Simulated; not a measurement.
**Short convergence ladders for Sb (P6_3/mmc, 2 atoms in the cell)**

The cell is hexagonal close-packed, not antimony's stable rhombohedral phase.

```xyz
2
Lattice="3.3713 0.0000 0.0000 -1.6857 2.9196 0.0000 0.0000 0.0000 5.4975" Properties=species:S:1:pos:R:3 pbc="T T T"
Sb     0.0000     1.9464     1.3744
Sb     1.6857     0.9732     4.1231
```

Base method: LDA (PW92), default PAW files made with PBE (plane waves).

Base settings: basis.ecutwfc = 30.9 Ry; kpoints.mp_grid.grid = 11 11 6; hamiltonian.xc = lda; hamiltonian.pseudopotentials = {kind: paw} (the program's default PAW files); scf.occupations.method = gaussian; scf.occupations.width = 0.0073 Ry.

**Zone-centre phonons against the cutoff**

In this ladder: phonons.method = dfpt.

The mesh stays at the base's, so the ladder's end is converged at best in this setting alone.

Frequencies are those of the unrelaxed cell, without the LO-TO term of polar crystals. The 0.0 at 15.4 Ry is that of the acoustic modes: no optical mode has a real frequency there, an artefact of the low cutoff.

Only quantities that move along the ladder and can be compared are tabulated.

```csv
basis.ecutwfc,highest zone-centre frequency (cm⁻¹)
15.4 Ry,0.0
18.4 Ry,75.0
21.7 Ry,54.1
26.1 Ry,60.4
30.9 Ry,60.2
37.1 Ry,60.1
46.3 Ry,60.1
```

Coarsest basis.ecutwfc that holds the highest zone-centre frequency within 1 cm⁻¹ of the last step, with all finer ones: 26.1 Ry; the step before is off by 6.0 cm⁻¹.

**The force threshold of a relaxation**

On Sb (P-3m1, 2 atoms in the cell): one atom moved by 0.15 angstrom.

In this ladder: relax = atoms.

The mesh stays at the base's, so the ladder's end is converged at best in this setting alone.

Only quantities that move along the ladder and can be compared are tabulated.

```tsv
relax.f_tol	free energy less the last step's (meV/atom)	largest force left (eV/Å)	relaxation steps
0.2 eV/Å	6.55	0.1769	2
0.1 eV/Å	0.00	0.0013	3
0.05 eV/Å	0.00	0.0013	3
0.03 eV/Å	0.00	0.0012	3
0.02 eV/Å	0.00	0.0012	4
0.01 eV/Å	0.00	0.0012	4
0.005 eV/Å	0.00	0.0012	4
0.002 eV/Å	0.00	0.0012	4
0.001 eV/Å	0.00	0.0003	5
```

Coarsest relax.f_tol that holds the free energy within 0.1 meV/atom of the last step, with all finer ones: 0.1 eV/Å; the step before is off by 6.5 meV/atom.

Coarsest relax.f_tol that holds the largest force left within 0.01 eV/Å of the last step, with all finer ones: 0.1 eV/Å; the step before is off by 0.18 eV/Å.

On the base run: the starting cell comes from a database of computed structures (which also holds hypothetical and non-ambient phases and stackings), without a prior relaxation at this level. Its lattice was rescaled by up to half a per cent. In the base run, with a pressure of about -3 GPa the cell is away from its equilibrium volume at this level.

Keys are those of the program.
